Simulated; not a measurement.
Surface: beta-cristobalite SiO2(111) with single silanols, 2x2 cell, lowest Si atoms H-capped and held; cell 10.3 x 10.3 Å at 60°; in-plane lattice constant set by hand; about 7 Å thick over the host's atoms, 24 atoms held. Method: PBE-D3(BJ) (plane waves to 420 eV, PAW). Sampling: 1x1x1 k points. The slab states were run without spin polarisation. No spin-orbit coupling. A thicker slab, a larger cell or a denser mesh can move such energies by a tenth of an eV or more. Each barrier is the saddle point's height over the relaxed start (climbing-image NEB, finished by a saddle search where needed); no vibrational corrections are included. A partial Hessian shows a single imaginary mode at the top, within the atoms moved. The ends were relaxed from one prepared geometry each.

Structure at the top of the path for: TMI exchanges a ligand with a surface O-H group and alkane forms.

```yaml
crystal:
  lattice:
    - [10.32376, 0.00000, 0.00000]
    - [5.16188, 8.94064, 0.00000]
    - [0.00000, 0.00000, 28.00000]
  atoms:
    - { symbol: Si, position: [0.98367, 0.01338, 0.27257] }
    - { symbol: Si, position: [0.15505, 0.17480, 0.23622] }
    - { symbol: Si, position: [0.16667, 0.16667, 0.12484] }
    - { symbol: Si, position: [0.33333, 0.33333, 0.08721] }
    - { symbol: Si, position: [0.96262, 0.50688, 0.27265] }
    - { symbol: Si, position: [0.12795, 0.67672, 0.23676] }
    - { symbol: Si, position: [0.16667, 0.66667, 0.12484] }
    - { symbol: Si, position: [0.33333, 0.83333, 0.08721] }
    - { symbol: Si, position: [0.49065, 0.00812, 0.27214] }
    - { symbol: Si, position: [0.65189, 0.17848, 0.23544] }
    - { symbol: Si, position: [0.66667, 0.16667, 0.12484] }
    - { symbol: Si, position: [0.83333, 0.33333, 0.08721] }
    - { symbol: Si, position: [0.46209, 0.50939, 0.27136] }
    - { symbol: Si, position: [0.63048, 0.67479, 0.23619] }
    - { symbol: Si, position: [0.66667, 0.66667, 0.12484] }
    - { symbol: Si, position: [0.83333, 0.83333, 0.08721] }
    - { symbol: O, position: [0.05523, 0.85720, 0.24206] }
    - { symbol: O, position: [0.09360, 0.08423, 0.26774] }
    - { symbol: O, position: [0.81897, 0.13472, 0.25269] }
    - { symbol: O, position: [0.04832, 0.35564, 0.24030] }
    - { symbol: O, position: [0.16156, 0.12730, 0.18064] }
    - { symbol: O, position: [0.32240, 0.12849, 0.25448] }
    - { symbol: O, position: [0.27637, 0.23632, 0.11810] }
    - { symbol: O, position: [0.22396, 0.01312, 0.09427] }
    - { symbol: O, position: [0.00061, 0.28947, 0.10572] }
    - { symbol: O, position: [0.50041, 0.28957, 0.10596] }
    - { symbol: O, position: [0.22331, 0.51329, 0.09408] }
    - { symbol: O, position: [0.00742, 0.62936, 0.25460] }
    - { symbol: O, position: [0.78091, 0.58272, 0.26864] }
    - { symbol: O, position: [0.28019, 0.58678, 0.26864] }
    - { symbol: O, position: [0.16787, 0.62886, 0.18114] }
    - { symbol: O, position: [0.99940, 0.78967, 0.10703] }
    - { symbol: O, position: [0.27579, 0.73624, 0.11728] }
    - { symbol: O, position: [0.49957, 0.78956, 0.10687] }
    - { symbol: O, position: [0.59095, 0.08924, 0.26808] }
    - { symbol: O, position: [0.56195, 0.85480, 0.24099] }
    - { symbol: O, position: [0.54080, 0.35895, 0.23826] }
    - { symbol: O, position: [0.65971, 0.12641, 0.18036] }
    - { symbol: O, position: [0.72381, 0.01321, 0.09417] }
    - { symbol: O, position: [0.77637, 0.23631, 0.11808] }
    - { symbol: O, position: [0.72345, 0.51319, 0.09421] }
    - { symbol: O, position: [0.50477, 0.63383, 0.25315] }
    - { symbol: O, position: [0.67090, 0.62591, 0.18087] }
    - { symbol: O, position: [0.77581, 0.73625, 0.11736] }
    - { symbol: H, position: [0.33661, 0.29945, 0.03585] }
    - { symbol: H, position: [0.33867, 0.80026, 0.03571] }
    - { symbol: H, position: [0.83601, 0.29983, 0.03584] }
    - { symbol: H, position: [0.83897, 0.79991, 0.03574] }
    - { symbol: O, position: [0.96153, 0.98763, 0.32891] }
    - { symbol: H, position: [0.05225, 0.93652, 0.34798] }
    - { symbol: O, position: [0.52150, 0.46734, 0.32603] }
    - { symbol: H, position: [0.48985, 0.42662, 0.36109] }
    - { symbol: O, position: [0.01326, 0.45934, 0.32832] }
    - { symbol: H, position: [0.93476, 0.50419, 0.35213] }
    - { symbol: O, position: [0.49061, 0.95736, 0.32795] }
    - { symbol: H, position: [0.45902, 0.03650, 0.35135] }
    - { symbol: In, position: [0.49750, 0.60986, 0.39091] }
    - { symbol: C, position: [0.46149, 0.40089, 0.41098] }
    - { symbol: H, position: [0.54567, 0.28138, 0.40814] }
    - { symbol: H, position: [0.46866, 0.42944, 0.44855] }
    - { symbol: H, position: [0.34889, 0.41634, 0.40653] }
    - { symbol: C, position: [0.27399, 0.79848, 0.38413] }
    - { symbol: H, position: [0.20397, 0.75113, 0.37352] }
    - { symbol: H, position: [0.23253, 0.86167, 0.41744] }
    - { symbol: H, position: [0.27821, 0.87076, 0.35616] }
    - { symbol: C, position: [0.72199, 0.56384, 0.40490] }
    - { symbol: H, position: [0.74302, 0.56986, 0.44295] }
    - { symbol: H, position: [0.79807, 0.45084, 0.39151] }
    - { symbol: H, position: [0.73629, 0.64824, 0.38547] }
```

```json
{
 "forward_barrier": "0.65 eV",
 "backward_barrier": "1.39 eV",
 "path_length": "12.07 Å",
 "band_iterations": "33",
 "movable_images": "7",
 "Barrier without the D3 term at these geometries": "0.64 eV",
 "cost_of_this_run": "roughly 110 core-minutes"
}
```

Here TMI is trimethylindium. The cristobalite slab is an idealised model of a hydroxylated silica surface, not a relaxed bulk phase.
